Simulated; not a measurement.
Start of a relaxation of wurtzite CdS (0 0 1) on diamond (1 1 1) (film strained to the substrate, started from cuts of the bulks and a machine-learned relaxation; slabs C42 and Cd4S4, which can lie off the formulas), prepared with a machine-learned potential:

```
CELL_PARAMETERS angstrom
      4.37424     0.00000     0.00398
     -2.18712     3.78820     0.00549
      1.30188    -0.25927    28.35357
ATOMIC_POSITIONS crystal
  C  0.43317 0.53302 0.03720
  C  0.23786 0.15003 0.03837
  C  0.05050 0.33936 0.03860
  C  0.55229 0.66907 0.08887
  C  0.23187 0.02924 0.08904
  C  0.91244 0.34917 0.08907
  C  0.89424 0.68373 0.10529
  C  0.56130 0.01691 0.10522
  C  0.22703 0.35170 0.11173
  C  0.87869 0.68752 0.16089
  C  0.54562 0.02096 0.16084
  C  0.21180 0.35501 0.16390
  C  0.20685 0.69108 0.18022
  C  0.87165 0.02054 0.18021
  C  0.54211 0.35576 0.18025
  C  0.19129 0.69454 0.23476
  C  0.85647 0.02501 0.23477
  C  0.52602 0.35975 0.23477
  C  0.51871 0.69336 0.25295
  C  0.18622 0.02815 0.25291
  C  0.85347 0.36092 0.25293
  C  0.50338 0.69609 0.30745
  C  0.17102 0.03051 0.30739
  C  0.83775 0.36378 0.30743
  C  0.83258 0.69853 0.32547
  C  0.49951 0.03102 0.32545
  C  0.16481 0.36346 0.32579
  C  0.81755 0.70146 0.37995
  C  0.48437 0.03324 0.37992
  C  0.14867 0.36465 0.38044
  C  0.14556 0.70184 0.39790
  C  0.80749 0.03147 0.39950
  C  0.48209 0.36846 0.39783
  C  0.13076 0.70433 0.45187
  C  0.78800 0.03051 0.45507
  C  0.46924 0.37233 0.45184
  C  0.43996 0.68500 0.47235
  C  0.13282 0.03986 0.46976
  C  0.79532 0.37972 0.47214
  C  0.24825 0.49724 0.52222
  C  0.18254 0.14214 0.52008
  C  0.90573 0.45820 0.52417
  Cd 0.12842 0.50040 0.61533
  Cd 0.73116 0.80216 0.73136
  S  0.07435 0.46818 0.70262
  S  0.88588 0.80455 0.55711
  Cd 0.03054 0.46910 0.84733
  Cd 0.67121 0.78876 0.96942
  S  0.97813 0.42210 0.93657
  S  0.70333 0.79830 0.82019
```

Calculation: PBE (plane waves to 420 eV, PAW). Spin–orbit coupling is left out; the runs are not spin-polarised. Its k-point mesh 6×6×1, Fermi–Dirac width 0.05 eV.

Held fixed: cell quantities a, b, gamma; free forces relaxed under 0.04 eV/Å.

Question: What does it relax into, and how much energy is released?

Answer: The energy falls by 1.052 eV, and the end has space group P1.

```
CELL_PARAMETERS angstrom
      4.37386    -0.00049     0.05797
     -2.18730     3.78796     0.03176
      1.65183     0.13948    28.26383
ATOMIC_POSITIONS crystal
  C  0.50722 0.60182 0.03520
  C  0.29471 0.20172 0.03971
  C  0.11083 0.37775 0.04045
  C  0.59500 0.70580 0.08856
  C  0.26918 0.05351 0.08895
  C  0.94229 0.37634 0.08904
  C  0.92691 0.71030 0.10510
  C  0.59399 0.04259 0.10550
  C  0.26070 0.37878 0.11181
  C  0.89793 0.70252 0.16167
  C  0.56436 0.03587 0.16180
  C  0.23101 0.37009 0.16417
  C  0.22113 0.70180 0.18082
  C  0.88619 0.03155 0.18074
  C  0.55644 0.36669 0.18081
  C  0.19135 0.69274 0.23561
  C  0.85672 0.02320 0.23559
  C  0.52626 0.35805 0.23560
  C  0.51443 0.68802 0.25386
  C  0.18165 0.02212 0.25385
  C  0.84851 0.35523 0.25386
  C  0.48472 0.67943 0.30866
  C  0.15191 0.01352 0.30862
  C  0.81877 0.34660 0.30866
  C  0.80882 0.67798 0.32684
  C  0.47589 0.01029 0.32683
  C  0.14095 0.34262 0.32703
  C  0.77911 0.66936 0.38160
  C  0.44594 0.00160 0.38156
  C  0.11116 0.33414 0.38197
  C  0.10283 0.66597 0.39958
  C  0.76512 0.99671 0.40081
  C  0.43853 0.33352 0.39946
  C  0.07232 0.65553 0.45379
  C  0.73071 0.98672 0.45748
  C  0.40993 0.32574 0.45350
  C  0.37458 0.63231 0.47452
  C  0.07445 0.99009 0.47149
  C  0.73136 0.33115 0.47403
  C  0.15822 0.42856 0.52712
  C  0.08696 0.07703 0.52208
  C  0.78687 0.37374 0.52852
  Cd 0.24535 0.59233 0.60599
  Cd 0.83275 0.87237 0.72348
  S  0.18383 0.54579 0.69205
  S  0.83552 0.74077 0.56060
  Cd 0.08870 0.51285 0.84244
  Cd 0.73372 0.86401 0.96378
  S  0.05935 0.51154 0.93019
  S  0.77480 0.85348 0.81137
```
